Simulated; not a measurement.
Start of a relaxation of zinc blende InP, (001) cell, strained to Ge (held in plane at the lattice of Ge):

```yaml
crystal:
  lattice:
    - [4.07765, 0.00000, 0.00000]
    - [0.00000, 4.07765, 0.00000]
    - [0.00000, 0.00000, 6.09010]
  atoms:
    - { symbol: In, position: [0.00000, 0.00000, 0.00000] }
    - { symbol: P, position: [0.50000, 0.00000, 0.25000] }
    - { symbol: In, position: [0.50000, 0.50000, 0.50000] }
    - { symbol: P, position: [0.00000, 0.50000, 0.75000] }
```

Level of theory: PBE (plane waves to 420 eV, PAW). Spin–orbit coupling is left out. Its k-point mesh 8×8×5, Fermi–Dirac width 0.01 eV.

Held fixed: cell quantities a, b, angles; free forces relaxed under 0.01 eV/Å.

Task: What does it relax into, and how much energy is released?

Result: The energy falls by 0.004 eV, and the end has space group I-4m2, which the start had and the run cannot lower.

```yaml
crystal:
  lattice:
    - [4.07765, 0.00000, 0.00000]
    - [0.00000, 4.07765, 0.00000]
    - [0.00000, 0.00000, 6.15755]
  atoms:
    - { symbol: In, position: [0.00000, 0.00000, 0.00000] }
    - { symbol: P, position: [0.50000, 0.00000, 0.25000] }
    - { symbol: In, position: [0.50000, 0.50000, 0.50000] }
    - { symbol: P, position: [0.00000, 0.50000, 0.75000] }
```
